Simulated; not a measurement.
# Stackings of PtSe2 on PtSe2

Shifts are of the upper layer in fractions of its own cell; each row is held in its registry by symmetry or ends near it. The vacuum step is the top level less the bottom one. Sheets (PtSe2 octahedral (1T)).

Levels used, each named beside its values: PBE+D3(BJ) (plane waves to 420 eV, PAW); PBE (plane waves to 420 eV, PAW); r2SCAN (plane waves to 500 eV, PAW). Geometries and values that name no level are of the first. Scalar-relativistic, without spin–orbit coupling; PBE gaps are too small against experiment. A dipole correction is on.

```tsv
registry and contact	space group	spacing (Å)	energy over the lowest (meV/Å²)	vacuum step (eV)	PBE gap (eV)
antiparallel, no shift; facing Se atop Se	P-6m2	3.59	17.8	0.00	0.89
antiparallel, shifted by (1/3,2/3); facing atoms over hollows or bridges	P3m1	2.68	2.9	-0.10	0.55
parallel, no shift; facing atoms over hollows or bridges	P-3m1	2.41	0.0	0.00	0.37
parallel, shifted by (1/3,2/3); facing atoms over hollows or bridges	P-3m1	2.92	7.5	0.00	0.70
parallel, shifted by (2/3,1/3); facing Se atop Se	P-3m1	3.53	16.9	0.00	0.85
```
